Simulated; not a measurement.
Base system: ZnSe in the zinc blende structure (space group F-43m, No. 216; a = 5.733 Å). Axes: x, y, z lie along the cube axes.

Method: DFT with PBE, PAW potentials and a 420 eV plane-wave cutoff, spin-orbit coupling left out.

Strains are applied to the cell and any free atomic positions relax; under biaxial strain the out-of-plane vector relaxes too.

One change was made to it. Results:

```json
[
 {"quantity": "volume per atom", "base": "23.55 Å³", "after": "23.75 Å³"},
 {"quantity": "valley order (the lowest conduction-band minima on the path, energy above the VBM, named in the base's zone)", "base": "Γ 1.15 eV; L along ⟨111⟩ 2.49 eV", "after": "Γ 1.07 eV; L along [1-1-1] 2.42 eV"},
 {"quantity": "electron mass", "base": "0.090 mₑ (at Γ)", "after": "0.088 mₑ (at Γ)"}
]
```

Q: Name the change that was made.
A. biaxial strain −0.50 %, plane normal [001], relaxed out of plane
B. biaxial strain −1.50 %, plane normal [001], relaxed out of plane
C. biaxial strain −2.50 %, plane normal [001], relaxed out of plane
D. biaxial strain +2.50 %, plane normal [001], relaxed out of plane
E. biaxial strain +1.00 %, plane normal [001], relaxed out of plane

A: E, biaxial strain +1.00 %, plane normal [001], relaxed out of plane. For comparison, the valley order in the other runs: biaxial strain −2.50 %, plane normal [001], relaxed out of plane gives Γ 1.16 eV; L along [111] 2.42 eV; biaxial strain −0.50 %, plane normal [001], relaxed out of plane gives Γ 1.16 eV; L along [111] 2.48 eV; biaxial strain +2.50 %, plane normal [001], relaxed out of plane gives Γ 0.95 eV; L along [1-1-1] 2.31 eV; biaxial strain −1.50 %, plane normal [001], relaxed out of plane gives Γ 1.16 eV; L along [111] 2.46 eV.

The levels and masses belong to the bands next to the band gap. Masses are band curvatures over ±0.01 Å⁻¹ around the edge. Stability against distortions was not tested.
